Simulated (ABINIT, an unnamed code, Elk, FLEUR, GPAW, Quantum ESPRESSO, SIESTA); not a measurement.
# One structure in several programs: BeCo (Pm-3m, 2 atoms in the cell)

Self-consistent single point, at a second geometry (lattice scaled by 0.98). First geometry:

```xyz
2
Lattice="2.5718 0.0000 0.0000 0.0000 2.5718 0.0000 0.0000 0.0000 2.5718" Properties=species:S:1:pos:R:3 pbc="T T T"
Be     0.0000     0.0000     0.0000
Co     1.2859     1.2859     1.2859
```
Moments meant for the start (each program seeds them in its own way; μB, in the order of the atoms Be Co): 0.0 3.0.

Shared settings, as the unnamed code writes them: kpoints.mp_grid.grid = 9 9 9; scf.occupations.method = fermi_dirac; scf.occupations.width = 0.0073 Ry. Potentials and cutoffs stand in the table.

```json
[
 {"code": "GPAW", "model": "PBEsol, GPAW PAW datasets PBEsol (made by gpaw-setup)", "ΔF from the first geometry (meV/atom)": "21.7", "pressure (GPa)": "14.40", "size of the net moment (μB/atom)": "0.13", "cutoff": "850 eV"},
 {"code": "unnamed code", "model": "PBEsol, PAW files made with PBE", "ΔF from the first geometry (meV/atom)": "17.2", "pressure (GPa)": "12.91", "size of the net moment (μB/atom)": "0.13", "cutoff": "default"},
 {"code": "ABINIT", "model": "PBEsol, norm-conserving pseudopotentials (PseudoDojo nc-sr-04 PBEsol standard)", "ΔF from the first geometry (meV/atom)": "18.4", "pressure (GPa)": "13.36", "size of the net moment (μB/atom)": "0.13", "cutoff": "1306 eV"},
 {"code": "Quantum ESPRESSO", "model": "PBEsol, PseudoDojo standard norm-conserving (PBESOL) pseudopotentials", "ΔF from the first geometry (meV/atom)": "18.4", "pressure (GPa)": "13.39", "size of the net moment (μB/atom)": "0.13", "cutoff": "100 Ry"},
 {"code": "Elk", "model": "PBEsol, all-electron FP-LAPW, Elk's shipped species files, LAPW+lo basis", "ΔF from the first geometry (meV/atom)": "–", "pressure (GPa)": "–", "size of the net moment (μB/atom)": "0.12", "cutoff": "rgkmax 8"},
 {"code": "SIESTA", "model": "GGA PBEsol, numerical atomic orbitals DZP, PseudoDojo PBEsol standard norm-conserving potentials (rewritten from UPF to PSML)", "ΔF from the first geometry (meV/atom)": "-21.5", "pressure (GPa)": "-0.02", "size of the net moment (μB/atom)": "0.15", "cutoff": "grid 350 Ry"},
 {"code": "FLEUR", "model": "PBEsol, all-electron FLAPW (FLEUR), scalar-relativistic valence", "ΔF from the first geometry (meV/atom)": "18.5", "pressure (GPa)": "–", "size of the net moment (μB/atom)": "0.00", "cutoff": "Kmax 4.4 1/bohr"}
]
```

A dash marks a value that a program does not give, or that is left out as unsure.

On the unnamed code's run: the moments shrank to a small part of their start, a low-spin state that need not be the lowest. The program warned that a starting moment was not kept. FLEUR's run ended without a net moment, while the other programs keep a small one, so its row belongs to another magnetic state.

The spread over the programs that give each value: ΔF from the first geometry within 43.2 meV/atom; pressure within 14.42 GPa; size of the net moment within 0.15 μB/atom.

SIESTA uses small atom-centred bases, whose incompleteness enters pressures, forces and empty levels differently from a plane-wave cutoff. Elk and FLEUR treat all electrons, but the usual bases taken here (sphere radii, linearisation, local orbitals, empty states) were not tested for convergence, so the values are no reference for the others. The unnamed code's pressure is given at a fixed set of plane waves, as the other plane-wave codes print theirs; with its correction for the finite basis it is 13.01 GPa. In the pressure, GPAW (by 1.03) and SIESTA (by 13.39) lie more than 1 GPa from the median of the plane-wave programs. SIESTA's energy falls on this compression, where it rises in every other program that gives it, so the wide spreads in ΔF and pressure come mostly from SIESTA's setup.

The starting cell comes from a database of computed structures (which also holds hypothetical and non-ambient phases and stackings), without a prior relaxation at this level. For this run, on top of that: lattice scaled by 0.98.

Keys are those of the unnamed code.
